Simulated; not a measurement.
Surface energy of the (321) surface of fcc Pd in its 1x1 cell, outermost plane spacing 0.53 Å in the ideal cut, worked from total energies, which count from the potentials' own zero.

Level of theory: r2SCAN, at the PBE geometry (plane waves to 500 eV, PAW).

Set-up: 20 atoms, 10.0 Å thick at the start (thin: gaps and levels are the slab's own); mesh 8x6x1; 0.1 eV smearing; dipole correction on; single point; on the structure that PBE left under its start's symmetry; no spin, no spin-orbit, no U.

| quantity | value |
|---|---|
| slab, Pd20 | -139708.0983 eV |
| bulk cell, Pd, on the slab's in-plane mesh | -6985.7338 eV |
| area of one face | 29.096 Å² |

Task: What surface energy follows, as the mean over the slab's two faces?

Result: the slab holds N = 20 bulk cells, so E(slab) − N·E(bulk) = 6.578 eV. Divided by 2A = 58.19 Å² this is 113.0 meV/Å², and with 1 eV/Å² = 16.02 J/m², γ = 1.81 J/m².
